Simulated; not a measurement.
## Effective masses and thermopower of InP under load (space group Imm2)

Given:

```
CELL_PARAMETERS angstrom
      0.09549     3.03578     2.82640
      3.03578     0.09549     2.82640
      3.13127     3.13127     0.00000
ATOMIC_POSITIONS crystal
  In 0.00535 0.00535 0.99465
  P  0.24465 0.24465 0.25535
```

These are r2SCAN with spin-orbit coupling, rigid bands (plane waves, PAW) values and carry that method's errors. Condition of this run: uniaxial stress along [110] of -5 GPa (compression positive) (the target of the relaxation). Geometry: cell and atoms relaxed with PBEsol, then loaded as said.

The band gap comes out as 0.73 eV and the electron conductivity mass (300 K, dilute) comes out as 0.083 (x), 0.083 (y), 0.070 (z) mₑ. The hole conductivity mass (300 K, dilute) comes out as 0.51 (x), 0.51 (y), 0.26 (z) mₑ and the effective density of states N_c (300 K) is 5.0e17 cm⁻³. The effective density of states N_v (300 K) comes out as 6.6e18 cm⁻³ and the density-of-states mass, electrons comes out as 0.074 mₑ. The density-of-states mass, holes comes out as 0.41 mₑ, the Seebeck coefficient, n-type 1e19 cm⁻³, 300 K is -53 μV/K and the best n-type power factor at 300 K for τ = 10 fs (best of x, y and z; densities from 1e16 to 1e21 cm⁻³ tried, whether or not they can be reached) is 8.4 μW/(cm·K²) at 3e20 cm⁻³. The Seebeck coefficient, p-type 1e19 cm⁻³, 300 K is 234 μV/K and the best p-type power factor at 300 K for τ = 10 fs (best of x, y and z; densities from 1e16 to 1e21 cm⁻³ tried, whether or not they can be reached) is 10.0 μW/(cm·K²) at 3e20 cm⁻³.

Rigid bands; masses and Seebeck coefficients take one relaxation time τ for all states and one kind of carrier; polarons and phonon drag are left out. x, y and z are the Cartesian axes of the cell above. The load makes [110] and [1-10] differ, which the equal values along x and y don't show. Geometry: cell and atoms relaxed with PBEsol.
